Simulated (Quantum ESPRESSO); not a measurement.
Worked example: self-consistent single point of Be (P-3m1, 2 atoms in the cell) in Quantum ESPRESSO.

Method of the run: PBE, GBRV 1.5 ultrasoft (PBE) pseudopotentials (plane waves; Quantum ESPRESSO 7.5).

```
CELL_PARAMETERS angstrom
      2.27855     0.00000     0.00000
     -1.13928     1.97328     0.00000
      0.00000     0.00000     3.56210
ATOMIC_POSITIONS crystal
  Be 0.33333 0.66667 0.26404
  Be 0.66667 0.33333 0.75000
```

Reference input (self-consistent single point, DFT, PBE, plane waves, SSSP 1.1.2 efficiency (PBE) pseudopotentials): ecutwfc = 40 Ry; ecutrho = 320 Ry; occupations = smearing; smearing = fermi-dirac; degauss = 0.0073499 Ry; potentials = {Be: be_pbe_v1.4.uspp.F.UPF}; K_POINTS = automatic 10 10 6 0 0 0; conv_thr = 1e-10 Ry. This run's input differs from it in these lines:

```diff
@@ -14,4 +14,4 @@
  ntyp = 1
- ecutwfc = 40
- ecutrho = 320
+ ecutwfc = 28
+ ecutrho = 140
  occupations = 'smearing'
```

The potential file is the same in both runs (be_pbe_v1.4.uspp.F.UPF), though the two sets that hold it have different names.

Output, abridged:

```
     Self-consistent Calculation

     iteration #  1     ecut=    28.00 Ry     beta= 0.70

     Threshold (ethr) on eigenvalues was too large:
     Diagonalizing with lowered threshold

     total energy              =     -56.46116124 Ry
     estimated scf accuracy    <       0.00440296 Ry

     iteration #  2     ecut=    28.00 Ry     beta= 0.70

     total energy              =     -56.46152805 Ry
     estimated scf accuracy    <       0.00053376 Ry

     iteration #  3     ecut=    28.00 Ry     beta= 0.70

     total energy              =     -56.46162078 Ry
     estimated scf accuracy    <       0.00006537 Ry

   [... 2 blocks of this kind left out ...]

     iteration #  6     ecut=    28.00 Ry     beta= 0.70

     total energy              =     -56.46162935 Ry
     estimated scf accuracy    <          2.1E-10 Ry

     iteration #  7     ecut=    28.00 Ry     beta= 0.70
     End of self-consistent calculation

     the Fermi energy is     8.6150 ev

!    total energy              =     -56.46162935 Ry
     estimated scf accuracy    <          5.2E-12 Ry
     smearing contrib. (-TS)   =      -0.00054388 Ry
     internal energy E=F+TS    =     -56.46108547 Ry

     convergence has been achieved in   7 iterations

     Forces acting on atoms (cartesian axes, Ry/au):

     atom    1 type  1   force =     0.00000000    0.00000000   -0.01555855
     atom    2 type  1   force =     0.00000000    0.00000000    0.01555855

     Total force =     0.022003     Total SCF correction =     0.000006

          total   stress  (Ry/bohr**3)                   (kbar)     P=     -226.73
  -0.00149714   0.00000000   0.00000000         -220.24        0.00        0.00
   0.00000000  -0.00149714   0.00000000            0.00     -220.24        0.00
   0.00000000   0.00000000  -0.00162963            0.00        0.00     -239.73

   JOB DONE.
```

The run converged in 7 iterations. Against the reference run the pressure goes from -1.03 to -22.67 GPa and the largest force hardly changes (0.391 to 0.400 eV/Å). Only the cutoffs differ, so the large negative pressure is an artefact of the small basis, not a property of the crystal.

The starting cell has typed, rounded lattice constants, without a prior relaxation at this level. Its lattice was rescaled by up to half a per cent. One atom was moved a little off its site on purpose.
